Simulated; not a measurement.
Starting structure for the (111) surface of germanium, C on one of 1 atoms under the surface, H on every dangling bond (bottom of the slab: built like the top, H on every dangling bond, free).

```yaml
crystal:
  lattice:
    - [4.07294, 0.00000, 0.00000]
    - [-2.03647, 3.52727, 0.00000]
    - [0.00000, 0.00000, 30.00000]
  atoms:
    - { symbol: Ge, position: [0.00000, 0.00000, 0.31987] }
    - { symbol: Ge, position: [0.33333, 0.66667, 0.34758] }
    - { symbol: Ge, position: [0.33333, 0.66667, 0.43072] }
    - { symbol: Ge, position: [0.66667, 0.33333, 0.45843] }
    - { symbol: Ge, position: [0.66667, 0.33333, 0.54157] }
    - { symbol: Ge, position: [0.00000, 0.00000, 0.56928] }
    - { symbol: C, position: [0.00000, 0.00000, 0.65242] }
    - { symbol: Ge, position: [0.33333, 0.66667, 0.68013] }
    - { symbol: H, position: [0.00000, 0.00000, 0.26753] }
    - { symbol: H, position: [0.33333, 0.66667, 0.73247] }
```

All values below come from PBE (plane waves to 420 eV, PAW).

Set-up: 10 atoms, 13.9 Å thick at the start with caps and adatoms (thin: gaps and levels are the slab's own); mesh 8x8x1; 0.025 eV smearing; dipole correction on; 2 atoms held, the rest relaxed; held to the start's symmetry, so lower structures may exist; no spin (no spin-polarised run to compare, though such a face may carry moments), no spin-orbit, no U. Held atoms (counted from 1): 4, 5.

Task: Which atoms move most when this structure relaxes, how far, and what energy is gained?

Result: the energy falls by 1.17 eV; 1 C–Ge bonds formed. In PBE it lies 0.72 eV a 1x1 cell over the lowest computed structure of the same composition (C on one of 1 surface atoms, H on every dangling bond). Moves over a fifth of the largest (Å, atoms counted from 1):

```
atom    Δx    Δy     Δz
----  ----  ----  -----
Ge8   0.00  0.00  -0.76
H10   0.00  0.00  -0.76
C7    0.00  0.00  -0.45
```

Path of the relaxation:

| step | E − E_final (eV) | largest force component (eV/Å) |
|---|---|---|
| 1 | 1.169 | 2.380 |
| 2 | 0.620 | 1.084 |
| 3 | 0.251 | 0.802 |
| 4 | 0.078 | 0.487 |
| 5 | 0.002 | 0.133 |
| 6 | 0.000 | 0.025 |
| 7 | 0.000 | 0.002 |
